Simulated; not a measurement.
Start from BAs in the zinc blende structure (space group F-43m, No. 216; a = 4.7679 Å). Axes: x, y, z lie along the cube axes.

Structures relaxed with Kohn–Sham DFT with the PBEsol functional, run with PAW and 420 eV plane waves, no SOC.

Base:

Simulated powder pattern, Cu Kα1, λ = 1.54056 Å (kinematic, ideal powder, no thermal factors, no anomalous dispersion; the 10 strongest lines at most, above 2 %, up to 2θ = 90°):

```tsv
2θ (°)	I/Imax (%)	hkl
32.50	100	(111)
37.70	40	(200)
54.38	40	(220)
64.80	40	(311)
68.06	9.5	(222)
80.52	6.3	(400)
89.53	17	(331)
```

Modification: the cell is stretched by 4.37 % along x with no lateral relaxation; the atoms relax in the strained cell.

How do the reflections move or split?


Simulated powder pattern, Cu Kα1, λ = 1.54056 Å (kinematic, ideal powder, no thermal factors, no anomalous dispersion; the 10 strongest lines at most, above 2 %, up to 2θ = 90°):

```
2θ (°)  d (Å)  I/Imax (%)    hkl
------  -----  ----------  -----
32.04   2.791         100  (111)
36.07   2.488          14  (200)
37.70   2.384          26  (020)
53.17   1.721          27  (220)
54.38   1.686          13  (022)
62.33   1.488          14  (311)
64.53   1.443          26  (131)
67.00   1.396         9.6  (222)
87.32   1.116          11  (331)
89.29   1.096         5.4  (133)
```

The indices refer to the base's conventional cell; one index is shown for lines that coincide. The space group is now I-4m2 (No. 119).

No phonon test of stability was made.
